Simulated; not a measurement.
Given:

```
CELL_PARAMETERS angstrom
      0.00000     2.27495     2.27495
      2.27495     0.00000     2.27495
      2.27495     2.27495     0.00000
ATOMIC_POSITIONS crystal
  Zn 0.00000 0.00000 0.00000
  O  0.75000 0.75000 0.75000
```

Computed with HSE06, rigid bands (plane waves, PAW, scalar-relativistic). How the cell was made: cell and atoms relaxed with PBEsol.

Task: Predict the hole conductivity mass (n e² τ/σ) at 300 K, by direction if it differs.

Result: 1.48 mₑ.

Task: What conductivity effective mass do dilute electrons have at 300 K?

Result: 0.25 mₑ.

Task: And the band gap?

Result: 2.40 eV at this level.

Rigid bands, one relaxation time for all states, no polarons. Spin-orbit coupling is left out; where it splits the top of the valence band it changes the hole mass and lowers the gap by about a third of the splitting. Geometry: cell and atoms relaxed with PBEsol.

ZnO (F-43m) is not the form stable at room temperature and pressure; it is a metastable, high-pressure, high- or low-temperature or hypothetical form.
